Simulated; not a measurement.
Consider interstitial H in silicon with all lengths changed by +1 %, charge state +1. Computed with PBE, PAW (plane waves to 420 eV).

Settings: 64 host sites, the strained lattice (strain from the relaxed PBE one, atoms relaxed), a 2×2×2 k-point mesh shifted by half a step, smearing 0.01 eV, spin-restricted, no image-charge correction. Energies are static. The charge state is imposed; whether it is stable for some Fermi level was not computed. Sites that were not tried may lie lower.

The step: a concerted move, in which H travels most; the atom moves 1.93 Å along (0.00, 0.25, 0.25) of the unit cell; the moving atom starts with neighbours 2 Si at 1.61 Å and ends with 2 Si at 1.61 Å. On the band's own sampling the forward barrier is 0.51 eV. Harmonic modes of the moving H atom alone, all others held, come from finite differences of 0.015 Å. The saddle point's order was not checked, and it lies on a symmetry element of the cell, where a band can be held.

Task: Which three frequencies does the atom have at the start and at the saddle point?

Result: start 10.1, 10.2, 58.2 THz; saddle point 16.8i, 13.8 and 50.0 THz.

Task: What attempt frequency and zero-point change of the barrier follow from these modes alone, and what classical rate at 300 K?

Result: ν = (10.1 × 10.2 × 58.2) / (13.8 × 50.0) ≈ 8.7 THz. The zero-point energy changes the barrier by h/2 × (63.8 − 78.5) THz = -0.030 eV. The classical rate is ν exp(−0.51/0.0259) ≈ 20000 s⁻¹. One atom's modes give a rough prefactor, not that of the whole cell.
